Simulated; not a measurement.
**(Sr,Ba)TiO3: BaSrTi₂O₆**

A 40-atom cell of (Sr,Ba)TiO3 started in the perovskite structure, site fractions Sr 0.500, Ba 0.500, short-range order 0.00 in the first shell of the mixed sites (0 is random, a negative value favours unlike neighbours), space group P1 at the end.

All values below come from PBE (plane waves to 420 eV, PAW). No spin–orbit coupling; the runs are not spin-polarised; PBE gaps are too small against experiment. Its k-point mesh 3×3×3, Fermi–Dirac width 0.01 eV.

The volume per atom comes out as 12.83 Å³ and the O–Sr bonds is 2.812 Å on average, from 2.663 to 3.031 (48). The Ba–O bonds is 2.855 Å on average, from 2.754 to 2.970 (48). The O–Ti bonds is 2.007 Å on average, from 1.862 to 2.177 (48) and the Sr–Ti bonds comes out as 3.454 Å on average, from 3.421 to 3.506 (32). The relaxed cell keeps the perovskite framework, with the Ti atoms shifted off the centres of their O₆ octahedra in nearly the same direction (a polar distortion), and the PBE gap over the mesh and listed points off it is 2.40 eV.

```yaml
crystal:
  lattice:
    - [8.01004, -0.01779, -0.01674]
    - [-0.01770, 8.01204, 0.01580]
    - [-0.01667, 0.01582, 7.99449]
  atoms:
    - { symbol: Sr, position: [0.99285, 0.00621, 0.00698] }
    - { symbol: Sr, position: [0.99316, 0.00556, 0.50525] }
    - { symbol: Ba, position: [0.99707, 0.50116, 0.00230] }
    - { symbol: Sr, position: [0.99342, 0.50563, 0.50547] }
    - { symbol: Ba, position: [0.49645, 0.00154, 0.00257] }
    - { symbol: Ba, position: [0.49663, 0.00115, 0.50193] }
    - { symbol: Ba, position: [0.49633, 0.50150, 0.00248] }
    - { symbol: Sr, position: [0.49138, 0.50619, 0.50572] }
    - { symbol: Ti, position: [0.23855, 0.25688, 0.26079] }
    - { symbol: Ti, position: [0.23774, 0.25677, 0.75477] }
    - { symbol: Ti, position: [0.23776, 0.75698, 0.25992] }
    - { symbol: Ti, position: [0.23736, 0.75806, 0.75508] }
    - { symbol: Ti, position: [0.74358, 0.25810, 0.26123] }
    - { symbol: Ti, position: [0.74267, 0.25811, 0.75471] }
    - { symbol: Ti, position: [0.74391, 0.75682, 0.26083] }
    - { symbol: Ti, position: [0.74392, 0.75802, 0.75603] }
    - { symbol: O, position: [0.24972, 0.24244, 0.99148] }
    - { symbol: O, position: [0.24970, 0.24417, 0.49382] }
    - { symbol: O, position: [0.24960, 0.74590, 0.99173] }
    - { symbol: O, position: [0.25306, 0.74015, 0.49368] }
    - { symbol: O, position: [0.75741, 0.24252, 0.99157] }
    - { symbol: O, position: [0.76126, 0.24258, 0.49402] }
    - { symbol: O, position: [0.75797, 0.74689, 0.99196] }
    - { symbol: O, position: [0.75830, 0.74301, 0.49394] }
    - { symbol: O, position: [0.24886, 0.99091, 0.24726] }
    - { symbol: O, position: [0.24764, 0.99136, 0.74216] }
    - { symbol: O, position: [0.25192, 0.49087, 0.25074] }
    - { symbol: O, position: [0.25219, 0.49093, 0.73925] }
    - { symbol: O, position: [0.76003, 0.99097, 0.24696] }
    - { symbol: O, position: [0.76039, 0.99141, 0.74348] }
    - { symbol: O, position: [0.75759, 0.49139, 0.25193] }
    - { symbol: O, position: [0.75624, 0.49144, 0.73887] }
    - { symbol: O, position: [0.00594, 0.24009, 0.24648] }
    - { symbol: O, position: [0.00564, 0.24276, 0.74152] }
    - { symbol: O, position: [0.00579, 0.74454, 0.24983] }
    - { symbol: O, position: [0.00558, 0.74299, 0.73850] }
    - { symbol: O, position: [0.50809, 0.24636, 0.25006] }
    - { symbol: O, position: [0.50780, 0.24721, 0.74141] }
    - { symbol: O, position: [0.50834, 0.74233, 0.24991] }
    - { symbol: O, position: [0.50823, 0.74243, 0.74194] }
```
